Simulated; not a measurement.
We look at the energy of the reaction as written. Reaction: 4 cell B + 1/2 O2 (gas) → cell A. The sign is products less reactants.

Cell A: a slab of BAs (zinc blende, F-43m) cut along (110), 65 atoms, rectangular cell of 13.60 × 9.62 Å (130.8 Å²), symmetry P1 within 0.02 Å, 6.0 Å thick under 16 Å of vacuum, in-plane vectors held at the crystal's; planes from bottom to top: As8 | B8 | B8As8 × 2 | B8As8O; the added O sits in a broken B–As bond of the top surface, 1.33 Å from the B, and its As stays bound to 2 other B of the slab; spin state with PBE: run without spin, k-point mesh 2×3×1.
```xyz
65
Lattice="13.6029 0.0000 0.0000 0.0000 9.6187 0.0000 0.0000 0.0000 22.1765" Properties=species:S:1:pos:R:3 pbc="T T T"
B      5.9615     1.4101     8.4068
B      4.2534     3.5326     9.6946
B      0.8563     3.5275     9.6456
B      2.5568     1.4166     8.3859
As     2.5572    -0.0895     9.7110
As     4.2627     2.4147     7.8572
As     0.8571     2.4040     7.8070
As     5.9568     9.5350     9.7484
B      2.5581     1.1358    11.4428
B      0.7971     3.8164    12.6655
B      4.1020     3.8647    12.7359
B      5.9720     1.1565    11.4819
As     5.9568    -0.0156    13.2821
As     0.8502     2.2983    11.3694
As     4.2526     2.3288    11.4389
As     2.5426     9.6160    13.2712
B      5.9605     6.2083     8.4422
B      4.2617     8.3582     9.6805
B      0.8534     8.3594     9.6419
B      2.5590     6.2203     8.3847
As     2.5522     4.7056     9.6955
As     4.2712     7.2104     7.8598
As     0.8627     7.2157     7.8179
As     5.9596     4.6881     9.7623
B      2.5238     5.9585    11.3941
B      0.8453     8.6239    12.6999
B      4.2462     8.6193    12.7236
B      5.9307     5.8973    11.4976
As     5.5789     5.0389    13.4437
As     0.8377     7.1337    11.3562
As     4.2382     7.1143    11.3990
As     2.4226     4.8636    13.2448
B     12.7529     1.4094     8.3572
B     11.0612     3.5227     9.6427
B      7.6638     3.5117     9.6822
B      9.3458     1.3939     8.3718
As     9.3563    -0.1167     9.6966
As    11.0464     2.3922     7.8067
As     7.6505     2.4043     7.8251
As    12.7522     9.5192     9.6778
B      9.3801     1.1193    11.4050
B      7.8776     3.5850    12.9949
B     11.0969     3.8210    12.6904
B     12.7589     1.1219    11.4053
As    12.7506     0.0036    13.2498
As     7.6962     2.3022    11.3767
As    11.0699     2.3069    11.3688
As     9.3605     9.6211    13.2479
B     12.7617     6.2134     8.3623
B     11.0561     8.3349     9.6400
B      7.6449     8.3348     9.7178
B      9.3570     6.2088     8.3958
As     9.3598     4.6910     9.7044
As    11.0527     7.1972     7.8123
As     7.6469     7.2124     7.8743
As    12.7581     4.7019     9.6783
B      9.3734     5.9066    11.4339
B      7.6576     8.6108    12.7230
B     11.0545     8.6182    12.6951
B     12.7532     5.9438    11.3969
As    12.7585     4.8291    13.2495
As     7.6545     7.0732    11.4398
As    11.0508     7.1126    11.3671
As     9.4818     4.8501    13.2982
O      6.8561     3.6829    13.8357
```

Cell B: a slab of BAs (zinc blende, F-43m) cut along (110), 16 atoms, rectangular cell of 6.80 × 4.81 Å (32.7 Å²), symmetry Pmn2₁ within 0.02 Å, 5.5 Å thick under 16 Å of vacuum, in-plane vectors held at the crystal's; planes from bottom to top: As2 | B2 | B2As2 × 2 | B2 | As2; all atoms within 0.5 Å of the crystal's sites, in a cell too small to show a reconstruction; spin state with PBE: run without spin, k-point mesh 5×6×1.
```
CELL_PARAMETERS angstrom
      6.80145     0.00000     0.00000
      0.00000     4.80935     0.00000
      0.00000     0.00000    21.10109
ATOMIC_POSITIONS crystal
  B  0.87500 0.29119 0.39723
  B  0.62500 0.73234 0.45809
  B  0.12500 0.73234 0.45809
  B  0.37500 0.29119 0.39723
  As 0.37500 0.97756 0.46002
  As 0.62500 0.49891 0.37081
  As 0.12500 0.49891 0.37081
  As 0.87500 0.97756 0.46002
  B  0.37500 0.23234 0.54191
  B  0.12500 0.79119 0.60277
  B  0.62500 0.79119 0.60277
  B  0.87500 0.23234 0.54191
  As 0.87500 0.99891 0.62919
  As 0.12500 0.47756 0.53998
  As 0.62500 0.47756 0.53998
  As 0.37500 0.99891 0.62919
```

Reference: an isolated O2 molecule (triplet) in a box of 11 × 11 × 13 Å.

Plane-wave PAW calculations with the program, its PAW set soft_1, cutoff 420 eV, 500 eV for r2SCAN. The structures are at rest with PBE, within the held lattices; other levels are single points on them. HSE06 runs on coarser k-point meshes, mended by the PBE difference between the two meshes. Neutral cells; Fermi-Dirac smearing of at most 0.05 eV in the solids, energies taken to zero width. The lattices are those relaxed with PBE, so at other levels the solids can be strained, which adds to the spread. Larger cells are relaxed on a coarser mesh till forces fall under 0.03 eV/Å, which some starts already meet. A dispersion term (D3(BJ), or D4 for r2SCAN) was computed beside these levels and is taken off wherever the name lacks it. Space groups of crystals are read within 0.01 Å. Static lattices, no vibrational contributions. Cells are local rest points, mostly with their start's symmetry. No correction for cell size. The cells' k-point meshes differ in density, so the last digit is unsettled.

**Question.** What value does r2SCAN give?

**Answer.** -2.78 eV, for 4 cell B + 1/2 O2 (gas) → cell A.

**Question.** How does the value move with the functional?

**Answer.** 
| Level | value (eV) | less r2SCAN |
|---|---|---|
| PBE | -2.68 | 0.10 |
| HSE06 | -2.71 | 0.07 |

The levels shown span only 0.10 eV.
